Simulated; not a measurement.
Base system: BeSe in the zinc blende structure (space group F-43m, No. 216; a = 5.129 Å). Axes: x, y, z lie along the cube axes.

Computed with Kohn–Sham DFT with the PBEsol functional, run with PAW and 420 eV plane waves, spin-orbit coupling left out.

Strains are applied to the cell and any free atomic positions relax.

One change was made to it. Results:

| quantity | base | after |
|---|---|---|
| band gap | 2.47 eV | 2.45 eV |
| valence-band top at Γ (three highest levels, from the VBM) | 0.00, 0.00, 0.00 eV | 0.00, 0.00, -0.05 eV |
| smallest direct gap | 4.28 eV | 4.19 eV |
| shortest interatomic distance | 2.221 Å | 2.228 Å |

### Question
Name the change that was made.
A) uniaxial strain ε_zz = +1.00 %
B) uniaxial strain ε_zz = −2.50 %
C) uniaxial strain ε_zz = +2.00 %

### Answer
A, uniaxial strain ε_zz = +1.00 %. For comparison, the valence-band top at Γ in the other runs: uniaxial strain ε_zz = −2.50 % gives 0.00, -0.13, -0.13 eV; uniaxial strain ε_zz = +2.00 % gives 0.00, 0.00, -0.11 eV.

No phonon test of stability was made.
